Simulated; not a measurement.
Si vacancy + 1 H in 4H silicon carbide (start: the Si(h) site; 1 H on the vacancy's neighbours; 96-site cell, 2×2×2 shifted sampling). Method: PBE, PAW (plane waves to 420 eV). Total energies of the localised charge states, counted from that of charge 0, and their image corrections (point charge with alignment); the host's valence-band maximum lies at 9.362 eV on the cells' energy zero and its gap is 2.23 eV.

```json
[
 {"charge": "0", "moment (μB)": "1.0", "E − E(first) (eV)": "0.000", "correction (eV)": "0.000"},
 {"charge": "−1", "moment (μB)": "0 in all, 0.33 on one atom", "E − E(first) (eV)": "9.839", "correction (eV)": "0.381"},
 {"charge": "−2", "moment (μB)": "1.0", "E − E(first) (eV)": "20.016", "correction (eV)": "1.104"}
]
```

Derive the transition levels above the valence-band maximum and say which of them are thermodynamic.

A level is the Fermi energy at which two charges have equal formation energy: ε(q/q′) = [E(q′) + corr(q′) − E(q) − corr(q)] / (q − q′) − E_VBM.
ε(0/−1) = [(9.839 + 0.381) − (0.000 + 0.000)] / 1 − 9.362 = 0.86 eV
ε(−1/−2) = [(20.016 + 1.104) − (9.839 + 0.381)] / 1 − 9.362 = 1.54 eV
Thermodynamic levels at least 0.1 eV inside the gap: (0/−1) at 0.86 eV; (−1/−2) at 1.54 eV. Corrections reach 1.10 eV, so the outer levels may be off by several tenths of an eV. Only the charges listed were compared. The geometries come from one start. High-spin states weren't compared: the neutral cell was started only at 1 μB, and the −1 cell started at 2 μB fell to a total moment of 0. A lower high-spin state would shift the levels. Flagged in the runs: a host whose relaxation on this sampling wasn't shown to rest.
